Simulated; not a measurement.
## Au with two functionals, strain tensor (xx, yy, zz, yz, xz, xy) = (+0.66, +1.84, −1.15, +0.32, −0.89, −0.10) %

The parent structure is Au in the fcc (Cu type) structure (space group Fm-3m, No. 225; a = 4.1579 Å; relaxed with 0.1 eV smearing). Axes: x, y, z lie along the cube axes.

(Cell as relaxed with PBE.)

Levels (PAW, earlier PAW set): PBE (420 eV, without spin-orbit coupling); r2SCAN (500 eV, no SOC).

Each level relaxes its own structure.

```
base                      PBE    r2SCAN
-------------------  --------  --------
volume per atom      17.97 Å³  17.54 Å³
lattice parameter a   4.158 Å   4.124 Å
band gap                 zero      zero
```

Now apply this change: strain tensor (xx, yy, zz, yz, xz, xy) = (+0.66, +1.84, −1.15, +0.32, −0.89, −0.10) %; the atoms relax in the strained cell.

| quantity | PBE | r2SCAN |
|---|---|---|
| stress (xx, yy, zz, yz, xz, xy; compression positive) | (-1.7, -2.0, -1.4, -0.1, 0.5, 0.0) GPa | … |
| shortest interatomic distance | 2.907 Å | … |

Q: Given the PBE results, estimate those of r2SCAN.

A: 
- stress (xx, yy, zz, yz, xz, xy; compression positive), r2SCAN: (-1.8, -2.2, -1.6, -0.1, 0.4, 0.0) GPa
- shortest interatomic distance, r2SCAN: 2.884 Å

PBE's shortest interatomic distance lies 0.023 Å above r2SCAN's (0.8 %). Neither level is exact; r2SCAN is the comparison here, not a measurement.

No phonon test of stability was made.
